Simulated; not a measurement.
Structures of equal composition on the (111) surface of fcc Au: a pseudomorphic layer of Ti in the host's stacking; a pseudomorphic layer of Ti in the other hollow. The slabs share one bottom face, and each structure is named by its start. These are constructed structures in small cells; real faces may alloy, dewet or reconstruct in larger ones, and not all known structures of the face are among them. Slabs of six Au planes and the Ti layer, Fermi-Dirac smearing of 0.1 eV. Bottom of the slabs: a bare face, its two planes held. Relaxed from the named starts with such symmetry as they have, on meshes of like density; energies extrapolated to zero smearing; no spin-orbit coupling, no U. Spin-polarised runs, if any, are marked in brackets, and their order is one that fits the cell; the others ran without spin.

The numbers are results of PBE (plane waves to 420 eV, PAW), not measurements.

Rank these by energy per 1x1 cell (lowest first), as PBE gives it.

a pseudomorphic layer of Ti in the host's stacking (0.000 eV), a pseudomorphic layer of Ti in the other hollow (0.026 eV)
